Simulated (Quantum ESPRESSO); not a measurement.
Quantum ESPRESSO 7.5 runs on several systems. Levels: (1) DFT, PBE, plane waves, PseudoDojo 0.5 standard norm-conserving PBE (local tails restored to the Coulomb form); (2) DFT, PBE, plane waves, SSSP 1.1.2 efficiency PBE. Common settings: task = scf, occupations = smearing, tprnfor = true, tstress = false, diagonalization = david (default), mixing_mode = plain (default), mixing_beta = 0.7 (default), mixing_ndim = 8 (default).

One run each, counts alone.

| no. | system | kind | level | k_points | ecutwfc | ecutrho | smearing | degauss | conv_thr | -nk | cell edges (Å) | k-points computed | bands | electrons | layout | SCF iterations |
|---|---|---|---|---|---|---|---|---|---|---|---|---|---|---|---|---|
| 1 | fcc Cu with 2 Al on Cu sites (Al2Cu6), unrelaxed at the host's lattice constant, 8 atoms | metal, bulk | (1) | 3×3×3 | 92 Ry | 368 Ry | mv | 0.02 Ry | 8e-09 Ry | 8 | 5.1×5.1×5.1 | 8 | 72 | 120 | 8 ranks | 12 |
| 2 | Cu(100) slab of 5 layers, 1x1 (Cu5), unrelaxed, 5 atoms | metal, slab or sheet | (2) | 7×7×1 | 45 Ry | 360 Ry | mv | 0.02 Ry | 5e-09 Ry | 4 | 2.6×2.6×19.2, vacuum 12 | 10 | 58 | 95 | 8 ranks | 28 |
| 3 | diamond-structure Si with 2 P on Si sites (Si14P2), unrelaxed at the host's lattice constant, 16 atoms | compound, bulk | (2) | 2×2×2 | 45 Ry | 360 Ry | gaussian | 0.005 Ry | 1.6e-08 Ry | 2 | 7.7×7.7×7.7 | 6 | 40 | 66 | 8 ranks | 12 |
| 4 | fcc Cu with 4 Al on Cu sites (Al4Cu4), unrelaxed at the host's lattice constant, 8 atoms | metal, bulk | (1) | 5×5×5 | 92 Ry | 368 Ry | mv | 0.02 Ry | 8e-09 Ry | 4 | 5.1×5.1×5.1 | 10 | 53 | 88 | 8 ranks | 11 |
| 5 | Au(111) slab of 5 layers, 1x1 (Au5), unrelaxed, 5 atoms | metal, slab or sheet | (1) | 5×5×1 | 76 Ry | 304 Ry | mv | 0.02 Ry | 5e-09 Ry | 2 | 2.9×2.9×25.4, vacuum 16 | 5 | 58 | 95 | 8 ranks | 11 |
| 6 | zinc-blende GaAs with 2 In on Ga sites (Ga6As8In2), unrelaxed at the host's lattice constant, 16 atoms | compound, bulk | (2) | 2×2×2 | 45 Ry | 360 Ry | gaussian | 0.005 Ry | 1.6e-08 Ry | 2 | 8.0×8.0×8.0 | 5 | 86 | 144 | 8 ranks | 12 |
| 7 | fcc Pd with a vacancy, atoms displaced (Pd7), unrelaxed at the host's lattice constant, 7 atoms | metal, bulk | (1) | 3×3×3 | 82 Ry | 328 Ry | mv | 0.02 Ry | 7e-09 Ry | 8 | 5.5×5.5×5.5 | 14 | 76 | 126 | 8 ranks | 16 |
| 8 | Cu(100) slab of 3 layers, 1x1, atoms displaced, unrelaxed, 3 atoms | metal, slab or sheet | (2) | 9×9×1 | 45 Ry | 360 Ry | mv | 0.02 Ry | 3e-09 Ry | 8 | 2.6×2.6×12.6, vacuum 9 | 41 | 35 | 57 | 8 ranks | 28 |
| 9 | zinc-blende GaAs with 2 Al on Ga sites (Al2As8Ga6), unrelaxed at the host's lattice constant, 16 atoms | compound, bulk | (1) | 2×2×2 | 84 Ry | 336 Ry | gaussian | 0.005 Ry | 1.6e-08 Ry | 1 | 8.0×8.0×8.0 | 3 | 122 | 204 | 8 ranks | 10 |
| 10 | bcc Li, atoms displaced (Li8), 8 atoms | metal, bulk | (2) | 4×4×4 | 45 Ry | 360 Ry | mv | 0.02 Ry | 8e-09 Ry | 8 | 6.1×6.1×6.1 | 36 | 16 | 24 | 8 ranks | 9 |

Changes, each made alone in every run:
A. mixing_mode: plain (default) → local-TF; mixing_beta: 0.7 (default) → 0.4
B. mixing_mode: plain (default) → TF; mixing_beta: 0.7 (default) → 0.1

Question: Where does each change help in SCF iterations, and where does it hurt (bar: 25 % and three or more)?

Answer: 
- A helps for 2, 7, 8 and costs for 6, 10; within the bar: 1, 3, 4, 5, 9. Ratios by kind (metal, bulk: 0.69 to 2.0; metal, slab or sheet: 0.64 to 1.2; compound, bulk: 1.1 to 1.8).
- B helps for no system and costs for 1, 2, 3, 4, 5, 6, 7, 8, 9, 10. Ratios by kind (metal, bulk: 1.5 to 2.5; metal, slab or sheet: 1.3 to 4.5; compound, bulk: 2.0 to 3.7).

```tsv
no.	before	A (ratio)	B (ratio)
1	12	10 (0.83)	30 (2.5)
2	28	18 (0.64)	57 (2.0)
3	12	13 (1.1)	24 (2.0)
4	11	12 (1.1)	17 (1.5)
5	11	13 (1.2)	49 (4.5)
6	12	21 (1.8)	44 (3.7)
7	16	11 (0.69)	25 (1.6)
8	28	18 (0.64)	37 (1.3)
9	10	11 (1.1)	20 (2.0)
10	9	18 (2.0)	19 (2.1)
```

Pairs with a ratio agree in their result (bars such as 1.0 meV/atom in energy, 10 meV/Å in forces (largest component)).
